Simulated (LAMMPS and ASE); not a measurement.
Interatomic potentials scored against PBE on 5 thermal frames of In (bct), 36 atoms, from DFT MD at 300 K and 10 GPa (started from the crystal; by its diffusion the run was solid). The cell, 3x3x2 bct cells in 9.02 × 8.99 × 10.38 Å, is clearly more elongated along c than real indium, so the scores are for a strained bct lattice.

Reference: DFT, PBE, plane waves, the unnamed code's default PAW set, run with the unnamed code on a 2x2x2 k-mesh shifted by half a step, whose own sampling error enters the misses (most for metals); rms force 0.34 eV/Å, static pressure 9.8 GPa, which carries the basis error of a finite cutoff. Potentials ran in LAMMPS and ASE. The MPtrj networks were trained on PBE and PBE+U, and their training set holds relaxations of crystals, many of these compositions among them. Potentials trained on another functional, or fitted to measurement, also carry the gap between that and the reference.

- SevenNet-0: SevenNet-0, trained on MPtrj
- fitted Lennard-Jones: Lennard-Jones 12-6 pair potential, with sigma and epsilon fitted to these very forces
- CHGNet 0.3.0: CHGNet 0.3.0, trained on MPtrj (PBE and PBE+U)
- SNAP InP_JCPA2020.snap: classical MD, LAMMPS pair style snap, file InP_JCPA2020.snap (outside the ground it was made for)
- SevenNet-l3i5: SevenNet-l3i5, trained on MPtrj
- CHGNet r2SCAN: CHGNet transfer-learned on r2SCAN data

```csv
potential,force RMSE (eV/Å),RMSE over rms force,force correlation,relative energy RMSE (meV/atom),static pressure miss (GPa)
SevenNet-0,0.11,0.32,0.99,1.3,-0.0
fitted Lennard-Jones,0.12,0.34,0.94,2.1,-6.6
SevenNet-l3i5,0.13,0.36,0.98,1.8,-0.1
CHGNet 0.3.0,0.21,0.62,0.96,2.0,+0.2
CHGNet r2SCAN,0.30,0.86,0.78,2.8,-1.7
SNAP InP_JCPA2020.snap,0.71,2.07,0.70,22,+75.6
```
